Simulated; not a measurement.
A 16-atom cell of (Hf,W)N started in the rock salt structure, site fractions Hf 0.500, W 0.500, short-range order -0.17 in the first shell of the mixed sites (0 is random, a negative value favours unlike neighbours), space group Imma at the end, an ordered arrangement that its symmetry holds. The mixed sublattice has 8 sites.

The mixing enthalpy is taken against the end members in the rock salt type (which need not be the stable form of WN), relaxed in the same cell and mesh, with WN held in the symmetric form, which may not be a minimum.

These are PBE (plane waves to 420 eV, PAW) values and carry that method's errors. Spin–orbit coupling is left out; with elements this heavy it can move edges by tenths of an eV. Its k-point mesh 5×5×5, Fermi–Dirac width 0.05 eV.

```tsv
cell	energy at zero smearing (eV)
HfN	-128869.449
WN	-86145.265
HfWN2	-107508.308
```

Q: Work out the mixing enthalpy per mixed site and the interaction parameter Ω of a regular solution.

A: With x = 4/8 of the second end member, ΔH = [-107508.308 − 4/8 × (-128869.449) − 4/8 × (-86145.265)] / 8 = -119 meV against the separate end members. Ω = ΔH / x(1 − x) = -476 meV.
